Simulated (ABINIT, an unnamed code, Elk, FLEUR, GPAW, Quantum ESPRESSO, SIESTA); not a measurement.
## One structure in several programs: Ti₃In (Fm-3m, 4 atoms in the cell)

Self-consistent single point.

```
CELL_PARAMETERS angstrom
      0.00000     3.32106     3.32106
      3.32106     0.00000     3.32106
      3.32106     3.32106     0.00000
ATOMIC_POSITIONS crystal
  Ti 0.75000 0.75000 0.75000
  Ti 0.25000 0.25000 0.25000
  Ti 0.00000 0.00000 0.00000
  In 0.50000 0.50000 0.50000
```
Moments meant for the start (each program seeds them in its own way; μB, in the order of the atoms Ti Ti Ti In): 0.0 0.0 1.0 0.0.

All programs got the same cell, k-point mesh and kind of occupations, and the same starting moments (in the unnamed code's words: kpoints.mp_grid.grid = 8 8 8; magnetization.spin_polarized = true; scf.occupations.method = fermi_dirac; scf.occupations.width = 0.1 eV); potentials, basis and cutoffs are each program's usual ones.

```tsv
code	model	pressure (GPa)	size of the net moment (μB/atom)	k-points	cutoff
FLEUR	PBEsol, all-electron FLAPW (FLEUR), scalar-relativistic valence	–	0.43	29	Kmax 4 1/bohr
Quantum ESPRESSO	PBEsol, GBRV 1.5 ultrasoft (PBESOL) pseudopotentials	-4.66	0.43	29	50 Ry
ABINIT	PBEsol, PAW (JTH v2.0 PBE PAW, files made for PBE)	-4.73	0.43	29	30 Ha
SIESTA	GGA PBEsol, numerical atomic orbitals DZP, PseudoDojo PBEsol standard norm-conserving potentials (rewritten from UPF to PSML)	-5.78	0.46	296	grid 400 Ry
GPAW	PBEsol, GPAW PAW datasets PBEsol (made by gpaw-setup)	-4.55	0.43	29	850 eV
unnamed code	PBEsol, PAW files made with PBE	-4.58	0.43	29	default
Elk	PBEsol, all-electron FP-LAPW, Elk's shipped species files, APW+lo basis with extra local orbitals	–	0.00	29	rgkmax 7.5
```

A dash marks a value that a program does not give, or that is left out as unsure.

The net moments differ, which can mean other magnetic states; other values may part for that reason too.

The spread over the programs that give each value: pressure within 1.23 GPa; size of the net moment within 0.46 μB/atom.

The starting cell comes from a database of computed structures (which also holds hypothetical and non-ambient phases and stackings), without a prior relaxation at this level. On the unnamed code's run: Only one Ti atom was given a starting moment; all three Ti atoms ended with parallel moments, and antiparallel orders were not tried. In the base run, with a pressure of about -5 GPa the cell is away from its equilibrium volume at this level.

Problem. Why do the programs differ, and what cannot be compared?

Solution. The largest difference is in the magnetic state: Elk ended with no net moment, while the other programs ended at 0.43 to 0.46 μB/atom, so Elk's run does not describe the same state as theirs. Smaller differences can come from the potentials, where these differ, and from what each basis and cutoff leave unconverged. The zero of total energies and Fermi levels follows the potentials and each program's conventions, so they are not compared here. SIESTA uses small atom-centred bases, whose incompleteness enters pressures, forces and empty levels differently from a plane-wave cutoff. FLEUR and Elk treat all electrons, but the usual bases taken here (sphere radii, linearisation, local orbitals, empty states) were not tested for convergence, so the values are no reference for the others. The unnamed code's pressure is given at a fixed set of plane waves, as the other plane-wave codes print theirs. Site moments depend on each program's spheres or projections; the total moment of the cell does not. The programs reduce the same mesh by symmetry to different extents, which changes the work and not the result. In the pressure, SIESTA (by 1.16) lies more than 1 GPa from the median of the plane-wave programs.

The unnamed code is an electronic-structure program.

Keys are those of the unnamed code.
